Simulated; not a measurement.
Start from Y in the hcp (Mg type) structure (space group P6_3/mmc, No. 194; a = 3.652 Å, c = 5.703 Å; relaxed with 0.1 eV smearing). Axes: x lies along a and z along c of the hexagonal cell.

Level of theory: plane-wave PAW DFT at the PBE level (unnamed code 420 eV), no spin-orbit coupling.

Strains are applied to the cell and any free atomic positions relax.

One change was made to it. Results:

The energy is nearly the same; the shortest interatomic distance decreases by 0.0085 Å (3.546 Å → 3.538 Å).

Q: What was done to the base?
(A) tensor shear ε_xz = +0.29 %
(B) tensor shear ε_xz = +0.86 %
(C) tensor shear ε_xz = +1.43 %
(D) tensor shear ε_xz = +0.57 %
(E) tensor shear ε_xz = +1.14 %

A: A, tensor shear ε_xz = +0.29 %. For comparison, the shortest interatomic distance in the other runs: tensor shear ε_xz = +0.86 % gives 3.521 Å; tensor shear ε_xz = +0.57 % gives 3.530 Å; tensor shear ε_xz = +1.14 % gives 3.513 Å; tensor shear ε_xz = +1.43 % gives 3.505 Å.

Whether these cells are dynamically stable was not tested. All final runs are without spin polarisation.
